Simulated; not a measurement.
## A computed series for TaC: response to strain

The reference is TaC in the rock salt structure (space group Fm-3m, No. 225; a = 4.476 Å; relaxed with 0.1 eV smearing). Axes: x, y, z lie along the cube axes.

Strains are applied to the cell and any free atomic positions relax; under biaxial strain the out-of-plane vector relaxes too; under stress the whole cell relaxes.

Levels (PAW): PBE (420 eV, scalar-relativistic without spin-orbit coupling); r2SCAN (500 eV, no SOC).

The base cell above is that of PBE; each level relaxes its own structures.

Notes on the quantities. energy relative to the base: free energy F.

```tsv
case	energy relative to the base, PBE	energy relative to the base, r2SCAN
biaxial strain −3.41 %, plane normal [001], relaxed out of plane	+74 meV/atom	+76 meV/atom
biaxial strain +3.53 %, plane normal [001], relaxed out of plane	+61 meV/atom	+63 meV/atom
biaxial strain +1.43 %, plane normal [110], relaxed out of plane	+9.3 meV/atom	+9.7 meV/atom
biaxial strain −4.86 %, plane normal [111], relaxed out of plane	+113 meV/atom	+119 meV/atom
biaxial strain −1.86 %, plane normal [111], relaxed out of plane	+16 meV/atom	+16 meV/atom
biaxial strain −0.13 %, plane normal [111], relaxed out of plane	+0.1 meV/atom	+0.1 meV/atom
isotropic strain −3.44 %	+135 meV/atom	+140 meV/atom
isotropic strain +2.12 %	+43 meV/atom	+44 meV/atom
uniaxial strain ε_yy = +0.54 %	+0.7 meV/atom	+0.7 meV/atom
uniaxial stress, 2 GPa tension along z	+0.2 meV/atom	+0.2 meV/atom
strain tensor (xx, yy, zz, yz, xz, xy) = (+0.62, −2.14, −0.02, −0.92, +1.01, −1.50) %	+23 meV/atom	+24 meV/atom
uniaxial stress, 3 GPa tension along x	+0.5 meV/atom	+0.5 meV/atom
```

The two levels differ by at most about 5.7 meV/atom. They put the cases in the same order.

A biaxial case was relaxed in a doubled cell and then solved in the primitive one. Beyond what the load breaks, stability against distortions was not tested. The final runs are not spin-polarised. An odd electron count without spin: TaC.
